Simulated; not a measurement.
N_O in metastable polar orthorhombic HfO2 (start: the O(2) site; 96-site cell, 2×2×2 shifted sampling). Level of theory: PBE, PAW (plane waves to 420 eV). Total energies of the localised charge states, counted from that of charge +1, and their image corrections (point charge with alignment); the host's valence-band maximum lies at 14.475 eV on the cells' energy zero and its gap is 4.36 eV.

```tsv
charge	moment (μB)	E − E(first) (eV)	correction (eV)
+1	not spin-polarised	0.000	0.061
0	1.0	15.205	0.000
−1	not spin-polarised	30.162	0.073
```

**Question.** Derive the transition levels above the valence-band maximum and say which of them are thermodynamic.

**Answer.** A level is the Fermi energy at which two charges have equal formation energy: ε(q/q′) = [E(q′) + corr(q′) − E(q) − corr(q)] / (q − q′) − E_VBM.
ε(+1/0) = [(15.205 + 0.000) − (0.000 + 0.061)] / 1 − 14.475 = 0.67 eV
ε(0/−1) = [(30.162 + 0.073) − (15.205 + 0.000)] / 1 − 14.475 = 0.56 eV
Charge 0 lies above the lower envelope where its neighbours cross, so the level that counts is ε(+1/−1) = [(30.162 + 0.073) − (0.000 + 0.061)] / 2 − 14.475 = 0.61 eV.
Thermodynamic levels at least 0.1 eV inside the gap: (+1/−1) at 0.61 eV. Levels hold to tenths of an eV in this cell, so the order of (+1/0) at 0.67 eV and (0/−1) at 0.56 eV, and with it the lack of a stable charge 0, is not settled. Charges with a result: +1, 0, −1. Others weren't obtained, and one of them could lie lower, also by skipping a charge. Flagged in the runs: a host whose relaxation on this sampling wasn't shown to rest, a strain field that reaches the edge of the cell.
